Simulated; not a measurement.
An H-capped wurtzite ZnO nanowire along [0001], 12 atoms a period besides the caps, relaxed period 5.052 Å, atoms relaxed at each strain.

```
strain  energy (meV a period)  axial force (nN)
------  ---------------------  ----------------
-0.015                  +12.7             -0.58
+0.015                  +11.9             +0.48
```

The numbers are results of PBE (plane waves to 420 eV, PAW), not measurements. Mesh 1×1×6. No spin polarisation. It repeats along c; a and b span vacuum. An idealised model, cut from the bulk lattice. Symmetry and one short period hold its shape; lower forms weren't sought. Buckling under compression is shut out by symmetry and the short period. Energies are free energies at a Fermi–Dirac width of 0.02 eV, from the unstrained cell.

Largest distance between nuclei across the axis 7.1 Å.

Question: Work out the axial stiffness dF/dε in two ways, and what it means for a modulus.

Answer: From the forces: (+0.48 − (-0.58))/0.030 = 35.3 nN. From the energies: (E₊ + E₋)/(ε² c) = 0.0246 eV/(0.015² × 5.052 Å) = 21.64 eV/Å = 34.7 nN. The two agree to within 3 %. A modulus needs an area, which is a convention at this size: a disc as wide as the nuclei (7.1 Å) gives 89 GPa, one 2.5 Å wider 49 GPa.
